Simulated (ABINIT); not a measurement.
ABINIT run on a (111) slab of Pb (cut from a parent of space group no. 225; 2 atoms in the cell): self-consistent single point.

Level of theory: PBE, norm-conserving pseudopotentials (PseudoDojo nc-sr-05 PBE standard) (plane waves; ABINIT 10.0.3).

```
Pb
1.0
    3.48968     0.00000     0.00000
    1.74484     3.02215     0.00000
    0.00000     0.00000    16.84930
Pb
2
Direct
  0.66667   0.66667   0.41545
  0.00000   0.00000   0.58455
```

Reference input (self-consistent single point, DFT, PBE, plane waves, norm-conserving pseudopotentials (PseudoDojo nc-sr-05 PBE standard)): pseudos = [Pb.upf]; ecut = 31 Ha; occopt = 7; tsmear = 0.1 eV; ngkpt = 5 5 1; nshiftk = 1; shiftk = 0 0 0; potentials = PseudoDojo nc-sr-05 PBE standard; nband = 19; kptopt = 1; nstep = 50; tolvrs = 1e-08. This run's input differs from it in these lines:

```diff
@@ -15,3 +15,3 @@
          0.0000000000    0.0000000000   18.6124622179
-ecut 31
+ecut 62
 occopt 7
```

Output (repeated stretches shortened):

```
--- !BeginCycle
solver: {iscf: 7, nstep: 50, nline: 4, wfoptalg: 0, }
tolerances: {tolvrs: 1.00E-08, }
...

     iter   Etot(hartree)      deltaE(h)  residm     vres2
 ETOT  1  -137.27835846930    -1.373E+02 6.423E-01 3.086E+04
 ETOT  2  -139.58706111766    -2.309E+00 5.488E-03 7.609E+03
 ETOT  3  -139.72196416187    -1.349E-01 9.834E-03 3.467E+03
 ETOT  4  -139.73310595157    -1.114E-02 9.230E-04 2.738E+03
 ETOT  5  -139.74015400799    -7.048E-03 2.597E-04 2.195E+03
   [... 41 lines left out ...]
 ETOT 47  -139.75439128540     8.109E-11 3.602E-10 1.852E-04
 ETOT 48  -139.75439128546    -5.534E-11 1.022E-11 1.230E-04
 ETOT 49  -139.75439128551    -5.505E-11 1.024E-11 6.577E-05
 ETOT 50  -139.75439128548     3.382E-11 4.609E-11 4.827E-06

 Cartesian components of stress tensor (hartree/bohr^3)
  sigma(1 1)= -1.09470188E-05  sigma(3 2)=  0.00000000E+00
  sigma(2 2)= -1.09470187E-05  sigma(3 1)=  0.00000000E+00
  sigma(3 3)=  4.67728611E-05  sigma(2 1)=  5.17020569E-14
 scprqt:  WARNING -
  nstep=   50 was not enough SCF cycles to converge;
  potential residual=  4.827E-06 exceeds tolvrs=  1.000E-08

 ----iterations are completed or convergence reached----

 reduced coordinates (array xred) for    2 atoms
       0.666666666660      0.666666666688      0.415447999999
      -0.000000000006      0.000000000021      0.584552000001
   [... lines left out ...]
 Fermi (or HOMO) energy (hartree) =  -0.00194   Average Vxc (hartree)=  -0.16332
   [... lines left out ...]
 prteigrs : prtvol=0 or 1, do not print more k-points.

--- !EnergyTerms
kinetic             :  6.89782789784794E+01
hartree             :  1.86429908621813E+02
xc                  : -3.89899190810907E+01
Ewald energy        :  7.52974048151087E+01
psp_core            :  1.71203643931305E+00
local_psp           : -4.12716873456725E+02
non_local_psp       : -2.04645953135868E+01
internal            : -1.39753758996689E+02
'-kT*entropy'       : -6.32288790075919E-04
total_energy        : -1.39754391285479E+02
total_energy_eV     : -3.80291038738980E+03
band_energy         : -1.39427932991498E+01
...

-Cartesian components of stress tensor (GPa)         [Pressure= -2.4399E-01 GPa]
- sigma(1 1)= -3.22072359E-01  sigma(3 2)=  0.00000000E+00
- sigma(2 2)= -3.22072356E-01  sigma(3 1)=  0.00000000E+00
- sigma(3 3)=  1.37610485E+00  sigma(2 1)=  1.52112677E-09

 Calculation completed.
```

The run ended unconverged after 50 iterations. 

The starting cell has typed, rounded lattice constants, without a prior relaxation at this level. The slab is cut from that crystal, and its faces are unrelaxed. Its lattice was rescaled by up to half a per cent.

Cost on one core of a shared machine: roughly 6 min.
